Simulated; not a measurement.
KNbO3 (Amm2, No. 38)

All values below come from r²SCAN (PAW).

Settings: plane-wave cutoff 560 eV, 8×8×8 k mesh, Fermi–Dirac smearing 0.01 eV, no spin polarisation, scalar-relativistic PAW data made under PBE.

Cell (relaxed at this level):

```cif
data_KNbO3
_chemical_formula_sum 'K1 Nb1 O3'
_space_group_name_H-M_alt 'P 1'
_space_group_IT_number 1
_cell_length_a 3.96530
_cell_length_b 4.05225
_cell_length_c 4.05225
_cell_angle_alpha 89.734
_cell_angle_beta 90.000
_cell_angle_gamma 90.000
loop_
_space_group_symop_operation_xyz
  'x, y, z'
loop_
_atom_site_label
_atom_site_type_symbol
_atom_site_fract_x
_atom_site_fract_y
_atom_site_fract_z
_atom_site_occupancy
K1 K 0.50000 0.51177 0.51177 1
Nb1 Nb 0.00000 0.99703 0.99703 1
O1 O 0.00000 0.53606 0.02854 1
O2 O 0.00000 0.02854 0.53606 1
O3 O 0.50000 0.03461 0.03461 1
```

* **band gap**: 2.51 eV
* **smallest direct gap on the k points sampled**: 3.41 eV

Spin–orbit coupling is not included.

Static lattice: no zero-point or thermal effects.

Computing time: very roughly 30 core-seconds.

The program is an electronic-structure code.
